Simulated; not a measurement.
# What strain tensor (xx, yy, zz, yz, xz, xy) = (+1.34, −1.70, +0.83, +0.64, −0.08, −0.89) % does to SrTiO3

Take SrTiO3 in the cubic perovskite structure (space group Pm-3m, No. 221; a = 3.907 Å) as the base. Axes: x, y, z lie along the cube axes.

Now apply this change: strain tensor (xx, yy, zz, yz, xz, xy) = (+1.34, −1.70, +0.83, +0.64, −0.08, −0.89) %, atoms relaxed at fixed cell.

Calculations: r2SCAN (PAW, no spin-orbit coupling). k-mesh 9×9×9 (Γ-centred); smearing 0.05 eV (Fermi–Dirac).

Volume per atom: 11.98 Å³ (base 11.93 Å³)
Space group: P-1 (No. 2) (base Pm-3m (No. 221))
Energy relative to the base (free energy F): +7.2 meV/atom
Pressure (mean of the normal stresses, compression positive): -0.56 GPa (base 0.00 GPa)
Band gap: 2.17 eV (base 2.26 eV)
Gap character: indirect, R → Γ
Smallest direct gap: 2.51 eV (base 2.63 eV)
Electron mass: 0.49 mₑ along x, 1.5 mₑ along y, 0.45 mₑ along z (at Γ)
Stress (xx, yy, zz, yz, xz, xy; compression positive): (-3.45, 4.10, -2.34, -1.54, 0.18, 2.14) GPa

Masses are band curvatures over ±0.01 Å⁻¹ around the edge. Whether these cells are dynamically stable was not tested. All final runs are without spin polarisation. Many cubic perovskites are stable only at high temperature; tilts and polar distortions were not tested. k-point labels follow each cell's own Brillouin zone.
